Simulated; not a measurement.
Results of LDA (plane waves, PAW) for antifluorite Rb2S.

Output (set-up and result lines):

```
Crystal: 3 atoms, lattice volume = 102.180 Å³
Basis set: ecut = 520 eV, 2733 PW (Γ), exchange–correlation on 80×80×80 points (8 copies of the dense FFT grid, shifted against one another)
Bands: 16, of which v1, the nominal top of the filled ones, is band 12 counted from 1 (11 counted from 0)
Symmetry: 48 space group operations
Space group: Fm-3m (ITA 225), of the structure as read, at distance tolerance 4.7e-5 Å
k-points: 29 of 512
Functional: x = slater, c = lda
SCF iter   1: F=—  HF=-7214.293815 eV  |F-HF|=—  |Δ(HF+E_count)|=         —  Δρ=4.92e-3  dr2=2.92e-2
SCF iter   2: F=—  HF=-7214.288350 eV  |F-HF|=—  |Δ(HF+E_count)|=   5.47e-3  Δρ=2.56e-3  dr2=5.62e-3
  ...
SCF iter   7: F=—  HF=-7214.286703 eV  |F-HF|=—  |Δ(HF+E_count)|=   3.65e-6  Δρ=6.23e-7  dr2=2.78e-10
SCF iter   8: F=-7214.286703 eV  HF=-7214.286703 eV  |F-HF|=1.82e-12  |Δ(HF+E_count)|=  1.73e-11  Δρ=3.35e-8  dr2=4.15e-13
SCF 1 converged in 8 iterations: F = -7214.286703 eV  dr2 = 4.15e-13
SCF converged after 8 iterations
Free energy (F): -7214.286703 eV
Internal energy: -7214.286703 eV  (E = F + TS)
E sigma→0 (E₀):  -7214.286703 eV
Fermi energy:    4.914461 eV
--- Forces (eV/Å), atoms counted from 1 ---
  atom   1  Rb     0.00000000     0.00000000    -0.00000000
  atom   2  Rb     0.00000000     0.00000000     0.00000000
  atom   3  S     -0.00000000     0.00000000     0.00000000
--- Stress (GPa, compression-positive) ---
        0.930724      -0.000000      -0.000000
        0.000000       0.930724       0.000000
       -0.000000       0.000000       0.930724
  P = ⅓ Tr σ = 0.9307 GPa (9.307 kbar)
```

Question: Write an input file that produces this run.

Answer: Several could match; the one computed here: 
Input:
```yaml
crystal:
  lattice:
    - [0.0, 3.7106086695, 3.7106086695]
    - [3.7106086695, 0.0, 3.7106086695]
    - [3.7106086695, 3.7106086695, 0.0]
  atoms:
    - { symbol: Rb, position: [0.25, 0.25, 0.25] }
    - { symbol: Rb, position: [0.75, 0.75, 0.75] }
    - { symbol: S, position: [0.0, 0.0, 0.0] }
basis:
  ecutwfc: 520
  ecutrho_ratio: 4
  xc_grid: 2
kpoints:
  mp_grid: { grid: [8, 8, 8] }
hamiltonian:
  xc: lda
  dispersion: none
  pseudopotentials: { kind: paw }
scf:
  occupations: { method: fermi_dirac, width: 0.01 }
  convergence: { dr2_threshold: 0.0000000003 }
output:
  forces: true
  stress: true
  eigenvalues: true
```

The cell is one volume of an energy–volume scan, off the minimum.

The PAW data were made under PBE.

Note: the volume lies 9 % below that of the published cell.

It cost roughly 6 core-seconds of CPU time.

The program is a code for electronic structure.
